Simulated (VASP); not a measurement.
**Na2S: band gap against strain**

Na2S (antifluorite, Fm-3m, 23.406 Å³/atom and stress up to 0.22 GPa in the relaxed cell, cube axes along x, y and z) under a strain ε along a cube axis (axis z), the other axes held. PBE in VASP (plane waves, PAW), 480 eV, 8×8×8 Γ-centred mesh, Gaussian smearing 0.05 eV; ions are relaxed, or left where forces stay under 0.02 eV/Å, within the symmetry of each cell. Gaps are the smallest on the run's k-mesh, which can miss an edge that lies off it, without spin-orbit coupling; in all rows the valence edge lies at Γ and the conduction edge at Γ.

Here s stands for strain and Eg for gap.

| strain (%) | gap (eV) |
|---|---|
| -3.00 | ? |
| -1.50 | 2.505 |
| -1.00 | 2.494 |
| -0.50 | 2.484 |
| 0.00 | 2.473 |

Fit Eg of the 4 rows that show it with a straight line. Means: s -0.75000, Eg 2.4890. About the means, the sum of products is -0.026500 and the sum of squares of s is 1.2500; the slope is their ratio. Least squares gives Eg = 2.4731 - 0.02120·s. Residuals (row less fit): 0.0001, -0.0003, 0.0003, -0.0001; standard error 0.0003 (degrees of freedom: 2). Over these rows the gap moves by -2.12 ± 0.03 eV per unit strain.

Problem. Estimate the missing Eg (s = -3.00); what did the run itself give?

Solution. Eg = 2.4731 - 0.02120 × (-3.0) = 2.5367 eV. The calculation gives 2.537 eV, which the fit meets to the printed digits. The row lies outside the fitted rows, so this is an extrapolation. The scatter of the fitted rows lies at the last printed digit.

Rows are the converged runs of the series near zero and its far end, less any whose ions stayed unrelaxed beside relaxed ones; series whose fitted rows scatter by over a few per cent of the range, as at a crossing or softening among them, aren't shown in this form. Most that stay on the fit to the last digits aren't either.
